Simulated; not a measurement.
## Cell size and the alloy AlCNSi ((Al,Si)(N,C))

Plane-wave PAW runs of the program at PBE (with D3(BJ) for the tetradymite and GeS types), 420 eV, without spin–orbit coupling; cells and atoms relaxed; mixing enthalpies per site of the (first) mixed sublattice against end members in the same cell and mesh; gaps on sampled points. The alloy and its end members, AlN and SiC, are held in the wurtzite type, stable or not. Each size is one arrangement: special quasirandom at 16 and 32 atoms, a random draw at 64. Differences between rows therefore mix the effect of the arrangement (such as how many Al–C and Si–N bonds it has) with that of cell size, and aren't a convergence with size. The first-shell order is that of Al and Si among neighbouring cation sites alone, and doesn't count those bonds. The cost of a cell grows about as the cube of its size, less what the coarser mesh gives back.

```json
[
 {"atoms": "(1) 16", "first-shell order (0 is random)": "-0.17", "mixing enthalpy (meV)": "257", "gap (eV)": "3.16"},
 {"atoms": "(2) 32", "first-shell order (0 is random)": "0.00", "mixing enthalpy (meV)": "308", "gap (eV)": "2.14"},
 {"atoms": "(3) 64", "first-shell order (0 is random)": "+0.04", "mixing enthalpy (meV)": "405", "gap (eV)": "1.00"}
]
```

 
